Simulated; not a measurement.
A run: Na with a change (tensor shear ε_xy = +1.71 %); PBE, PAW, 420 eV (no SOC).

Input:

Input:
```yaml
crystal:
  lattice:
    - [-2.0637261235, 2.0637261235, 2.0996297929]
    - [2.0637261235, -2.0637261235, 2.0996297929]
    - [2.1355334624, 2.1355334624, -2.0996297929]
  atoms:
    - { symbol: Na, position: [0, 0, 0] }
basis: { ecutwfc: 420, ecutrho_ratio: 4, xc_grid: 2, fft_grid_basis: typed }
kpoints: { mp_grid: { grid: [22, 22, 22] } }
hamiltonian:
  xc: pbe
  dispersion: none
  pseudopotentials: { kind: paw }
scf: { occupations: { method: fermi_dirac, width: 0.1 }, convergence: { dr2_threshold: 0.0000000001 } }
relax: { f_tol: 0.005, max_steps: 50 }
output: { forces: true, stress: true }
checkpoint: { write: state.ck, write_every: 1000 }
```

Output (explanatory and most iteration lines left out):

```
Relaxation: its limit of steps is 50 (relax.max_steps)
Pseudopotential: Na, paw, valence charge 9
Crystal: 1 atoms, lattice volume = 37.014 Å³
Basis set: ecut = 420 eV, 709 PW (Γ), exchange–correlation on 50×50×50 points (8 copies of the dense FFT grid, shifted against one another)
Bands: 9, of which v1, the nominal top of the filled ones, is band 5 counted from 1 (4 counted from 0)
Symmetry: 8 space group operations
Space group: Fmmm (ITA 69), of the structure as read, at distance tolerance 3.3e-5 Å
k-points: 1530 of 10648
Functional: x = pbe(κ = 0.804, μ = 0.2195149727645171), c = pbe(β = 0.06672455060314922)
SCF iter   1: F=—  HF=-1486.423225 eV  |F-HF|=—  |Δ(HF+E_count)|=         —  Δρ=4.77e-4  dr2=4.35e-5  ethr=1.77e-3  ⟨swp⟩=4.9  Hψ=88257  notcnv=0
SCF iter   2: F=—  HF=-1486.423106 eV  |F-HF|=—  |Δ(HF+E_count)|=   1.19e-4  Δρ=1.56e-4  dr2=7.06e-6  ethr=4.83e-7  ⟨swp⟩=2.2  Hψ=33539  notcnv=0
SCF 1 converged in 7 iterations: F = -1486.423131 eV  dr2 = 3.62e-11
relax step   1: F+E_penalty+E_count = -1486.42313137 eV  Δ(F+E_penalty+E_count) = +0.000e0 eV  max|allowed force component| = 0.000e0 eV/Å  Δτ_max = 0.0000 Å  (7 SCF iters, accepted)
SCF converged after 7 iterations
Free energy (F): -1486.423131 eV
Internal energy: -1486.407689 eV  (E = F + TS)
E sigma→0 (E₀):  -1486.415410 eV
Entropy (-TS):   -0.015442 eV (-15.442 meV/atom)
Fermi energy:    1.750492 eV
--- Forces (eV/Å), atoms counted from 1 ---
  atom   1  Na     0.00000000     0.00000000    -0.00000000
--- Stress (GPa, compression-positive) ---
        0.001125      -0.213996       0.000000
       -0.213996       0.001125       0.000000
       -0.000000       0.000000       0.014496
  P = ⅓ Tr σ = 0.0056 GPa (0.056 kbar)
--- Relaxed structure (1 steps of the walk, 1 accepted, 0 SCFs on fresh bases) ---
  atoms:
    - { symbol: Na, position: [0.0, 0.0, 0.0] }
```

The cells carry an imposed strain or load. No phonon test of stability was made. The cell was made from Na in the bcc (W type) structure (space group Im-3m, No. 229) by this change: tensor shear ε_xy = +1.71 %.
